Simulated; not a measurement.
Cell and atoms of amorphous Al₂₈O₄₅Ga₂:

```yaml
crystal:
  lattice:
    - [9.70406, -0.14910, 0.15979]
    - [-0.14910, 9.25865, -0.10094]
    - [0.15979, -0.10094, 9.56390]
  atoms:
    - { symbol: Al, position: [0.56766, 0.16166, 0.79343] }
    - { symbol: Al, position: [0.29568, 0.11408, 0.67478] }
    - { symbol: Al, position: [0.01305, 0.18853, 0.61856] }
    - { symbol: Al, position: [0.35318, 0.94872, 0.39145] }
    - { symbol: Al, position: [0.03998, 0.07260, 0.88052] }
    - { symbol: Al, position: [0.20972, 0.91830, 0.04742] }
    - { symbol: Al, position: [0.72369, 0.68610, 0.11910] }
    - { symbol: Al, position: [0.43795, 0.88254, 0.85363] }
    - { symbol: Al, position: [0.47597, 0.68664, 0.60047] }
    - { symbol: Al, position: [0.98389, 0.49121, 0.62544] }
    - { symbol: Al, position: [0.80089, 0.92152, 0.72231] }
    - { symbol: Al, position: [0.77964, 0.45693, 0.35935] }
    - { symbol: Al, position: [0.68460, 0.63875, 0.80619] }
    - { symbol: Al, position: [0.20086, 0.77255, 0.65876] }
    - { symbol: Al, position: [0.28501, 0.60467, 0.90320] }
    - { symbol: Al, position: [0.53741, 0.25939, 0.28965] }
    - { symbol: Al, position: [0.83644, 0.72278, 0.42634] }
    - { symbol: Al, position: [0.88571, 0.23942, 0.11190] }
    - { symbol: Al, position: [0.97047, 0.70289, 0.89278] }
    - { symbol: Al, position: [0.81871, 0.33783, 0.83173] }
    - { symbol: Al, position: [0.52722, 0.42297, 0.00492] }
    - { symbol: Al, position: [0.19335, 0.24548, 0.41346] }
    - { symbol: Al, position: [0.14525, 0.75906, 0.32373] }
    - { symbol: Al, position: [0.64555, 0.95877, 0.51133] }
    - { symbol: Al, position: [0.02644, 0.52232, 0.11821] }
    - { symbol: Al, position: [0.33682, 0.47315, 0.30829] }
    - { symbol: Al, position: [0.21531, 0.28915, 0.05317] }
    - { symbol: Al, position: [0.93377, 0.01511, 0.32859] }
    - { symbol: O, position: [0.94631, 0.07395, 0.16150] }
    - { symbol: O, position: [0.49211, 0.05021, 0.91559] }
    - { symbol: O, position: [0.95651, 0.01808, 0.70765] }
    - { symbol: O, position: [0.17113, 0.58550, 0.24878] }
    - { symbol: O, position: [0.44614, 0.23294, 0.68072] }
    - { symbol: O, position: [0.89976, 0.65644, 0.07625] }
    - { symbol: O, position: [0.26874, 0.08684, 0.49367] }
    - { symbol: O, position: [0.97433, 0.82447, 0.34750] }
    - { symbol: O, position: [0.14500, 0.18503, 0.75231] }
    - { symbol: O, position: [0.34473, 0.42799, 0.96106] }
    - { symbol: O, position: [0.88515, 0.31479, 0.66032] }
    - { symbol: O, position: [0.68599, 0.21186, 0.15931] }
    - { symbol: O, position: [0.04528, 0.67346, 0.69526] }
    - { symbol: O, position: [0.48526, 0.06768, 0.29739] }
    - { symbol: O, position: [0.88596, 0.55208, 0.48401] }
    - { symbol: O, position: [0.88922, 0.40441, 0.22148] }
    - { symbol: O, position: [0.22367, 0.31222, 0.23793] }
    - { symbol: O, position: [0.42231, 0.57386, 0.45208] }
    - { symbol: O, position: [0.55873, 0.78096, 0.75794] }
    - { symbol: O, position: [0.64659, 0.84865, 0.10466] }
    - { symbol: O, position: [0.32097, 0.64489, 0.72105] }
    - { symbol: O, position: [0.75067, 0.00430, 0.36517] }
    - { symbol: O, position: [0.80886, 0.78795, 0.84518] }
    - { symbol: O, position: [0.76214, 0.82133, 0.56381] }
    - { symbol: O, position: [0.33438, 0.78471, 0.97820] }
    - { symbol: O, position: [0.23929, 0.89972, 0.23261] }
    - { symbol: O, position: [0.72381, 0.63457, 0.30296] }
    - { symbol: O, position: [0.62297, 0.58665, 0.98505] }
    - { symbol: O, position: [0.64869, 0.33819, 0.42368] }
    - { symbol: O, position: [0.48658, 0.41266, 0.18712] }
    - { symbol: O, position: [0.85002, 0.52744, 0.81423] }
    - { symbol: O, position: [0.02330, 0.13743, 0.43616] }
    - { symbol: O, position: [0.06243, 0.88423, 0.93640] }
    - { symbol: O, position: [0.30002, 0.92998, 0.73205] }
    - { symbol: O, position: [0.11428, 0.60059, 0.95717] }
    - { symbol: O, position: [0.11724, 0.37143, 0.54385] }
    - { symbol: O, position: [0.48833, 0.86345, 0.49364] }
    - { symbol: O, position: [0.20294, 0.10490, 0.00185] }
    - { symbol: O, position: [0.38411, 0.31456, 0.41493] }
    - { symbol: O, position: [0.63548, 0.31916, 0.87981] }
    - { symbol: O, position: [0.04872, 0.34828, 0.03491] }
    - { symbol: O, position: [0.22821, 0.79963, 0.47855] }
    - { symbol: O, position: [0.87841, 0.18636, 0.92315] }
    - { symbol: O, position: [0.67470, 0.05595, 0.67531] }
    - { symbol: O, position: [0.59086, 0.54106, 0.66054] }
    - { symbol: Ga, position: [0.50000, 0.39629, 0.55331] }
    - { symbol: Ga, position: [0.65142, 0.01671, 0.18995] }
```

Methods: PBE, scalar-relativistic without spin-orbit coupling; r2SCAN, scalar-relativistic without spin-orbit coupling; HSE06, scalar-relativistic without spin-orbit coupling. Neutral PBE cell, which sets geometry, pressure and energy: sampling: a 2×2×2 Γ-centred mesh; Fermi-Dirac width 0.02 eV; no spin polarisation. Exact exchange is cut at the faces of this 9 Å cell, which leaves hybrid gaps a finite-size error.

A CHGNet melt-quench gave the starting glass, which DFT then relaxed. O atoms were pushed apart during the dynamics, to hinder bonds among them. The hot cell started wider than the set density and was brought back towards it in steps. It is the lowest in DFT energy of 2 quenches. It is a model cell: composition and starting density were chosen by hand, and all elements were melted together. No dispersion term was used. Cooling ran many orders faster than in experiment, which tends to leave more defects and strain. A cell of this size samples the disorder only roughly. Volume and shape were free in the relaxation.

### Question
Give the pressure, the energy against reference phases and the spacing of the highest filled and lowest empty levels.

### Answer

The pressure on a 2×2×2 Γ-centred mesh comes out as 0.05 GPa. The largest force and stress component on that mesh (the relaxation ran on the zone centre alone) is 0.03 eV/Å and 0.1 GPa. The energy relative to corundum + beta Ga2O3 (lowest mix at this level among the phases computed, not always the ambient ones) comes out as 0.182 eV/atom and the level gap on a 2×2×2 Γ-centred mesh (PBE) is 3.14 eV. The level gap at the zone centre (PBE) is 3.17 eV. The level gap at the zone centre (r2SCAN) is 3.77 eV. The level gap at the zone centre (HSE06) comes out as 4.84 eV and the distance between the nearest levels spread over more than a fifth of the atoms or a third of the atoms of their main element (six at least) (PBE, zone centre) is 3.66 eV.

### Question
At PBE and the zone centre, how localised are the states just below and above the Fermi level (participation number: the atoms over which a state spreads)?

### Answer
The highest filled state is spread over 9.2 atoms' worth, largest on O69, with weights by element (charge in smoothed Voronoi cells) O 0.95, Al 0.04, Ga 0.01. The lowest empty state is spread over 63.2 atoms' worth, largest on Ga74, with weights by element (charge in smoothed Voronoi cells) O 0.57, Al 0.37, Ga 0.06.

At PBE the levels at the filled edge of the gap are localised (band-tail or defect states), and the nearest spread-out levels lie 3.7 eV apart at the zone centre.

Cut-offs for bonds: Al-Al 2.66 Å, Al-O 2.30 Å, Al-Ga 2.67 Å, O-O 1.58 Å, O-Ga 2.26 Å, Ga-Ga 2.68 Å. Two cations that share two anions don't count as bonded, nor two that share one unless they lie closer than Al-Al 2.59 Å, Al-Ga 2.60 Å, Ga-Ga 2.61 Å.

Added carriers, by the program with PBE, scalar-relativistic without spin-orbit coupling on the zone centre alone. Charged cells keep the cell fixed and stand in a uniform background, with no image correction, at a width of 0.01 eV; where the count is odd the moment is locked at 1 μB, unless the neutral cell bore moments. Each starts from the undistorted neutral geometry alone. PBE's self-interaction favours spread-out carriers, so it can miss traps that a hybrid finds.

### Question
What happens at PBE when the cell takes an extra electron and the atoms relax?

### Answer
Relaxation lowers the charged cell by 0.02 eV. The largest moves are O73 0.03 Å, O30 0.03 Å, Al24 0.02 Å, Ga75 0.02 Å. The level that holds the added charge spreads over 62.2 atoms' worth, most on Ga74 (weight 0.04): a carrier spread over the cell. No bond crosses its cut-off with a change of over 0.15 Å (metal-metal contacts aside). Made neutral again at that geometry, the cell lies +0.02 eV from the neutral start.

### Question
What happens at PBE when the cell takes a hole and the atoms relax?

### Answer
Relaxation lowers the charged cell by 0.23 eV. The largest moves are O69 0.29 Å, O71 0.24 Å, Al27 0.19 Å, O63 0.11 Å. The level that was emptied spreads over 4.5 atoms' worth, most on O69 (weight 0.35): a localised (trapped) carrier, which neighbours of that atom can share. No bond crosses its cut-off with a change of over 0.15 Å (metal-metal contacts aside). Made neutral again at that geometry, the cell lies +0.82 eV from the neutral start.
